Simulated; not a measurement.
Ta₂Se (P4/nmm, No. 129) was calculated with PBE-D3(BJ) (plane waves, PAW).

Numerical settings: plane-wave cutoff 520 eV, scalar-relativistic PAW data made under PBE.

Computed at the level's own relaxed cell.

Q: What does this level give for the equilibrium lattice constant a and c axis length?

A: 
- equilibrium lattice constant a = 3.362 Å
- c axis length = 9.646 Å

Spin–orbit coupling is not included.

Cost on a shared machine: roughly 9 core-minutes.

The program is a code for electronic structure.
